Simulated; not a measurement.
**Habitual settings against a tight run: VW3 (Fm-3m, 4 atoms in the cell)**

Self-consistent single point.

```yaml
crystal:
  lattice:
    - [0.00000, 3.07855, 3.07855]
    - [3.07855, 0.00000, 3.07855]
    - [3.07855, 3.07855, 0.00000]
  atoms:
    - { symbol: V, position: [0.00000, 0.00000, 0.00000] }
    - { symbol: W, position: [0.25000, 0.25000, 0.25000] }
    - { symbol: W, position: [0.75000, 0.75000, 0.75000] }
    - { symbol: W, position: [0.50000, 0.50000, 0.50000] }
```

Level of theory: LDA (PW92), default PAW files made with PBE (plane waves).

Base settings: basis.ecutwfc = 420 eV; kpoints.mp_grid.grid = 6 6 6; hamiltonian.xc = lda; hamiltonian.pseudopotentials = {kind: paw} (the program's default PAW files); scf.occupations.method = gaussian; scf.occupations.width = 0.2 eV.

Tight run (finer mesh or higher cutoff; not a proven limit): basis.ecutwfc: 420 eV → 590 eV; kpoints.mp_grid.grid: 6 6 6 → 9 9 9; scf.convergence.dr2_threshold: default (1e-07 eV) → 1e-09 eV. It gave Fermi level (on the code's own zero) 21.78 eV; pressure 1.96 GPa.

Quick runs, as changes from the base:
- A: the base itself
- B: basis.ecutwfc: 420 eV → 335 eV; kpoints.mp_grid.grid: 6 6 6 → 2 2 2; scf.convergence.dr2_threshold: default (1e-07 eV) → 0.0001 eV
- C: basis.ecutwfc: 420 eV → 250 eV; scf.occupations.width: 0.2 eV → 0.5 eV
- D: basis.ecutwfc: 420 eV → 250 eV; kpoints.mp_grid.grid: 6 6 6 → 1 1 1; scf.convergence.dr2_threshold: default (1e-07 eV) → 0.0001 eV

Energies are extrapolated to zero smearing width, which holds to low order in the width alone.

The count of work is k-points × plane waves × bands × iterations; it is no time. 

Pressures in the table are the program's without its Pulay estimate, at a fixed set of plane waves; the tight run's value above holds the estimate.

The starting cell comes from a database of computed structures (which also holds hypothetical and non-ambient phases and stackings), without a prior relaxation at this level. Its lattice was rescaled by a random factor within 2.5 % of one. Spin polarisation is off.

```
run  energy less tight (meV/atom)  pressure less tight (GPa)  count of work / tight
---  ----------------------------  -------------------------  ---------------------
A                            10.1                      -0.51                   0.23
B                          -265.9                     -14.25                  0.033
C                           732.3                     -51.78                   0.13
D                          -193.5                     -53.37                 0.0068
```

Among the runs at the tight run's level, the energy misses run from 10.1 to 732.3 meV/atom.

Left out of this page: 1 run of the series unsound by tests on forces, stress, charge or solver warnings; 1 run of the series with a known weakness of the program.

Keys are those of the program.
